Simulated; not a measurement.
Starting structure for a constructed model of the (110) surface of bcc W, a pseudomorphic layer of Cr in the host's stacking (bottom of the slab: a bare face, its two planes held).

```
CELL_PARAMETERS angstrom
      2.75768     0.00000     0.00000
     -0.91923     2.59996     0.00000
      0.00000     0.00000    30.00000
ATOMIC_POSITIONS crystal
  W  0.50000 0.50000 0.26745
  W  0.00000 0.00000 0.34250
  W  0.50000 0.50000 0.41756
  W  0.00000 0.00000 0.49261
  W  0.50000 0.50000 0.56767
  W  0.00000 0.00000 0.64272
  Cr 0.50000 0.50000 0.73255
```

Computed with PBE (plane waves to 420 eV, PAW).

Model: 7-atom slab, 14.0 Å thick at the start with caps and adatoms (thin: gaps and levels are the slab's own), 14x14x1 mesh, Fermi-Dirac 0.1 eV, dipole correction, 2 atoms held, the rest relaxed; symmetry of the start imposed; spin-polarised, no spin-orbit, no U. Cr started with 3 μB and ended non-magnetic; with one Cr atom a layer, the cell can't hold antiferromagnetic order within the layer, which may lie lower and change the relaxation. Held atoms (counted from 1): 1, 2.

Question: Which atoms move most when this structure relaxes, how far, and what energy is gained?

Answer: the energy falls by 0.93 eV. It is one candidate, not shown to be the stable structure of the face. Moves over a fifth of the largest (Å, atoms counted from 1):

| atom | Δx | Δy | Δz |
|---|---|---|---|
| Cr7 | 0.00 | 0.00 | -0.76 |

Path of the relaxation:

| step | E − E_final (eV) | largest force component (eV/Å) |
|---|---|---|
| 1 | 0.934 | 1.515 |
| 2 | 0.498 | 1.386 |
| 3 | 0.184 | 1.299 |
| 4 | 0.080 | 1.102 |
| 5 | 0.011 | 0.295 |
| 6 | 0.000 | 0.019 |
| 7 | 0.000 | 0.019 |
